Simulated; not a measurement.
Given:

```
Sn
1.0
    4.78522     0.00000     0.00000
    2.39261     4.14413     0.00000
    2.39261    -1.38138     3.80805
Sn
2
Direct
  0.00281   0.99859   0.99578
  0.49719   0.25141   0.75422
```

No spin polarisation.

Method: PBE, PAW, cutoff 420 eV, scalar-relativistic without spin-orbit coupling. Settings: 15×15×15 k-points, 0.1 eV Fermi–Dirac smearing.

Q: Predict the band gap, in-plane stress and space group.

A: 
- Band gap: zero
- Mean in-plane stress (compression positive): -1.2 GPa
- Space group: R-3m (No. 166)

The cells carry an imposed strain or load. No phonon test of stability was made. The cell was made from Sn in the diamond structure (space group Fd-3m, No. 227) by this change: biaxial strain +1.67 %, plane normal [111], relaxed out of plane.
